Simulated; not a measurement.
Troubleshooting the program: a failed run on CoS₄Mo₂ (C2/m, 7 atoms in the cell). The aim is a self-consistent single point with DFT, LDA (PW92), plane waves, default PAW files made with PBE.

Input as run:

Input:
```yaml
# Co(MoS2)2
crystal:
  lattice:
    - [3.359260, -0.867057, 0.000000]
    - [3.359260, 0.867057, 0.000000]
    - [-1.343315, 0.000000, 2.816627]
  atoms:
    - { symbol: Co, position: [0.000000, 0.000000, 0.000000], spin: 3.0 }
    - { symbol: S, position: [0.362200, 0.362200, 0.022800] }
    - { symbol: S, position: [0.637800, 0.637800, 0.977200] }
    - { symbol: S, position: [0.104500, 0.104500, 0.441100] }
    - { symbol: S, position: [0.895500, 0.895500, 0.558900] }
    - { symbol: Mo, position: [0.256900, 0.256900, 0.309500] }
    - { symbol: Mo, position: [0.743100, 0.743100, 0.690500] }
kpoints:
  mp_grid:
    grid: [6, 6, 4]
hamiltonian:
  xc: lda
  pseudopotentials:
    kind: paw
magnetization:
  spin_polarized: true
scf:
  occupations:
    method: methfessel_paxton
    width: 0.01 Ry
output:
  forces: true
  eigenvalues: true
  stress: true
```

Log, with long lists cut:

```
SCF iter   1: F=—  HF=-17356.208670 eV  |F-HF|=—  |Δ(HF+E_count)|=         —  Δρ=4.51e-1 (↑4.02e-1 ↓4.51e-1)  dr2=5.03e1  dr2_m=1.62e1  M=0.239 μB ∫|m|=0.244 μB  β_m=0.30  ethr=3.10e-3  ⟨swp⟩=15.7  Hψ=32328  notcnv=0  defer=65
Mixer restart at iter 1: flushing history
all-band conjugate gradients solve this SCF's bands
preconditioner: auto → none
   [... lines left out ...]
SCF iter  14: F=—  HF=-17505.843933 eV  |F-HF|=—  |Δ(HF+E_count)|=   2.56e-7  S|Δr|=    0.00e0  Δρ=3.01e-5 (↑2.96e-5 ↓3.01e-5)  dr2=2.20e-7  dr2_m=7.07e-11  M=0.000 μB ∫|m|=0.000 μB  β_m=0.47  ethr=2.25e-9  ⟨swp⟩=2.8  Hψ=6862  notcnv=0  defer=289
SCF iter  15: F=-17505.843933 eV  HF=-17505.843933 eV  |F-HF|=1.18e-8  |Δ(HF+E_count)|=   4.42e-8  S|Δr|=    0.00e0  Δρ=7.42e-6 (↑7.21e-6 ↓7.42e-6)  dr2=1.82e-8  dr2_m=1.33e-11  M=0.000 μB ∫|m|=0.000 μB  ethr=1.45e-10  ⟨swp⟩=22.0  Hψ=28698  notcnv=0
Error: refused after 15 iterations: one_centre_occupation = 2.48e0 (threshold 2.00e0); read on the Co atom at site 0 (counted from 0), in its partial waves of l = 1. The loop had accepted its state. The figure is how many electrons the atom's PAW partial-wave expansion lays in one spin orbital inside its sphere. Of a state that the partial waves describe, at an atom whose sphere does not reach far into another's, it is at most what a level can hold: about one, and more with the corrected tetrahedra; the threshold leaves room over one. Most likely the run has filled a ghost state, a level that the dataset's projectors bind and the atom lacks (a dataset that is sound under one [...]
```

Find the mistake and give the fix.

The fault is this: lattice multiplied by the bohr radius once too often. Bohr and ångström differ by a factor of 1.89; the cell that the program reads is here far too small. The atoms stand so close that their PAW spheres overlap deeply, which can make the expansion count electrons twice; the refusal is therefore no sign of a ghost state in the Co dataset. To fix it, give the lengths in the unit that the key or card expects. The run ended without a result after 15 iterations.

The sound input it was made from differs as follows (other fixes are possible):
```diff
-    - [3.359260, -0.867057, 0.000000]
-    - [3.359260, 0.867057, 0.000000]
-    - [-1.343315, 0.000000, 2.816627]
+    - [6.348081, -1.638500, 0.000000]
+    - [6.348081, 1.638500, 0.000000]
+    - [-2.538497, 0.000000, 5.322654]
```

With that input, the run converged in 22 iterations: free energy E − TS (on the zero of these files) -18231.5074 eV; Fermi level (on the code's own zero) 12.81 eV; pressure -11.54 GPa; largest force (vector length) 0.755 eV/Å; size of the cell's spin moment 0.75 μB (DFT, LDA (PW92), plane waves, default PAW files made with PBE).

On the sound input: the starting cell comes from a database of published, mostly measured structures (it also holds non-ambient and calculated ones), without a prior relaxation at this level. The moments shrank to a small part of their start, a low-spin state that need not be the lowest. With a pressure of about -12 GPa the cell is away from its equilibrium volume at this level. The program's pressure includes its estimate of the finite-basis (Pulay) stress.
